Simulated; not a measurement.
# Smallest direct gap on the k points sampled of antifluorite Li₂Se at several levels of theory

No measured value is used here.

| level (code) | value (eV) |
|---|---|
| LDA+SOC | 3.07 |
| BLYP | 3.61 |
| RPBE | 3.56 |
| r²SCAN+SOC | ? |
| PBE0 | 5.00 |
| r²SCAN0 | ? |
| Hartree–Fock | 10.51 |
| G0W0@HSE06 | ? |
| G0W0@PBEsol | 4.99 |

Q: Fill in the missing entries.

A: 
- r²SCAN+SOC, value (eV): 3.94
- r²SCAN0, value (eV): 5.40
- G0W0@HSE06, value (eV): 5.53

At these levels the smallest gap is indirect and lower: LDA+SOC 2.68, BLYP 3.23, RPBE 3.13, r²SCAN+SOC 3.36, PBE0 4.49, r²SCAN0 4.79, Hartree–Fock 9.54, G0W0@HSE06 5.06, G0W0@PBEsol 4.59 eV. Computed values are for a static lattice. Levels without +SOC have no spin–orbit coupling; where heavier elements are present it shifts gaps, mostly down, and can invert bands.  G0W0@HSE06: GW on a hybrid start was not checked against another program. Values are at the measured cell. Cutoffs and k meshes differ between the levels. The program's density-functional and Hartree–Fock values are scalar-relativistic unless marked +SOC, with PAW data made under PBE.
